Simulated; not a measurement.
The parent structure is InAs in the zinc blende structure (space group F-43m, No. 216; a = 6.186 Å). Axes: x, y, z lie along the cube axes.

Computed with plane-wave PAW DFT at the PBE level (unnamed code 420 eV), no SOC.

Strains are applied to the cell and any free atomic positions relax; under biaxial strain the out-of-plane vector relaxes too.

One change was made to it. Results:

| quantity | base | after |
|---|---|---|
| energy relative to the base (free energy F) | 0 meV/atom | +8.4 meV/atom |
| pressure (mean of the normal stresses, compression positive) | 0.0 GPa | 1.2 GPa |
| shortest interatomic distance | 2.679 Å | 2.658 Å |

Task: Which change produced these results?
A) biaxial strain −2.50 %, plane normal [001], relaxed out of plane
B) biaxial strain −3.00 %, plane normal [001], relaxed out of plane
C) biaxial strain −1.00 %, plane normal [001], relaxed out of plane

Result: A, biaxial strain −2.50 %, plane normal [001], relaxed out of plane. For comparison, the energy relative to the base in the other runs: biaxial strain −3.00 %, plane normal [001], relaxed out of plane gives +12 meV/atom; biaxial strain −1.00 %, plane normal [001], relaxed out of plane gives +1.3 meV/atom.

A case with no gap was solved on a k-mesh chosen for an insulator, which is coarse for it. Stability against distortions was not tested. The final runs are not spin-polarised.
